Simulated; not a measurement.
Consider the energy of one form of H3C4 over another. The value is E(A) − E(B), in meV per atom.

A: H3C4 (P2₁/c), 56 atoms in the cell; this is a structure built by hand that this text hasn't matched to a measured one, k-point mesh 4×4×5 on the run's own vectors.
```xyz
56
Lattice="10.4128 0.0000 -0.3054 0.0000 8.0615 0.0000 -2.6518 0.0000 6.6870" Properties=species:S:1:pos:R:3 pbc="T T T"
C      6.1429     5.3582     1.4229
C      5.3193     4.3144     1.7351
C      5.8813     3.6664     2.9288
C      5.7134     2.6440     3.8199
C      6.8244     2.7033     4.8061
C      7.6480     3.7473     4.4939
C      7.0859     4.3952     3.3003
C      7.2539     5.4176     2.4091
H      6.0379     6.0500     0.5922
H      4.4207     4.0141     1.2033
H      4.9274     1.8933     3.8460
H      6.9295     2.0115     5.6368
H     -1.8662     4.0475     5.3311
H      8.0399     6.1682     2.3830
C      1.6180     2.7033     4.9588
C      2.4416     3.7472     4.6465
C      1.8796     4.3951     3.4529
C      2.0476     5.4175     2.5617
C      0.9366     5.3582     1.5756
C      0.1130     4.3143     1.8877
C      0.6750     3.6663     3.0814
C      0.5071     2.6439     3.9726
H      1.7231     2.0116     5.7895
H      3.3403     4.0474     5.1783
H      2.8335     6.1682     2.5357
H      0.8314     6.0500     0.7449
H      9.6272     4.0140     1.0505
H     -0.2790     1.8933     3.9986
C      2.9439     1.3275     1.6153
C      3.7676     0.2836     1.3030
C      3.2055     7.6972     0.1094
C      0.7216     6.6747     5.9052
C     -0.3894     6.7341     4.9191
C     -1.2129     7.7780     5.2312
C     -0.6509     0.3645     6.4249
C      1.8330     1.3868     0.6291
H      3.0490     2.0192     2.4460
H      4.6662     8.0449     1.8348
H      1.5076     5.9241     5.8792
H     -0.4945     6.0423     4.0884
H      8.3013     0.0168     4.3940
H      1.0470     2.1375     0.6551
C      4.8170     6.7341     4.7664
C      3.9934     7.7779     5.0786
C      4.5554     0.3644     6.2723
C      7.0393     1.3868     0.4764
C      8.1503     1.3275     1.4626
C      8.9739     0.2835     1.1504
C      8.4119     7.6971    -0.0432
C      5.9280     6.6747     5.7526
H      4.7119     6.0423     3.9357
H      3.0948     0.0166     4.5468
H      6.2533     2.1375     0.5025
H      8.2554     2.0192     2.2933
H     -0.5403     8.0448     1.9876
H      6.7140     5.9240     5.7265
```

B: H3C4 (P-1), 14 atoms in the cell; this is a structure built by hand that this text hasn't matched to a measured one, k-point mesh 8×8×6 on the run's own vectors.
```
CELL_PARAMETERS angstrom
      3.59662     0.04251    -0.25293
     -0.02356     5.17857    -0.21560
     -2.05459    -2.07173     6.91554
ATOMIC_POSITIONS crystal
  C  0.50445 0.83947 0.19688
  C  0.31579 0.06771 0.26754
  C  0.38630 0.10813 0.47400
  C  0.31266 0.27020 0.64449
  C  0.49555 0.16053 0.80312
  C  0.68421 0.93229 0.73246
  C  0.61370 0.89187 0.52600
  C  0.68734 0.72980 0.35551
  H  0.50420 0.75461 0.04506
  H  0.16077 0.19476 0.18109
  H  0.15154 0.44913 0.65788
  H  0.49580 0.24539 0.95494
  H  0.83923 0.80524 0.81891
  H  0.84846 0.55087 0.34212
```

All numbers come from an electronic-structure code, plane waves with PAW, the program's default PAW set, cutoff 420 eV, 500 eV for r2SCAN. The structures are at rest with PBE+D3(BJ); other levels are single points on them. HSE06 runs on coarser k-point meshes, mended by the PBE difference between the two meshes. Neutral cells; Fermi-Dirac smearing of at most 0.05 eV in the solids, energies taken to zero width. The lattices are those relaxed with PBE+D3(BJ), so at other levels the solids can be strained, which adds to the spread. Larger cells are relaxed from a start prepared with the learned potential CHGNet, on a coarser mesh till forces fall under 0.03 eV/Å, which some starts already meet. A dispersion term (D3(BJ), or D4 for r2SCAN) was computed beside these levels and is taken off wherever the name lacks it. Nuclei at rest; no vibrational terms. Cells are local rest points, mostly with their start's symmetry.

Levels: PBE, PBE+D3(BJ), RPBE, r2SCAN, r2SCAN+D4, HSE06.

### Question
Do the levels agree on which is lower?

### Answer
H3C4 (P2₁/c) (A): PBE (-6), RPBE (-17), HSE06 (-17); H3C4 (P-1) (B): PBE+D3(BJ) (5); too close to call: r2SCAN (0), r2SCAN+D4 (4) (values in meV/atom; within 4 meV/atom of zero counts as too close to call). The levels shown span 22 meV/atom, from RPBE (-17) to PBE+D3(BJ) (5). They disagree on the sign.
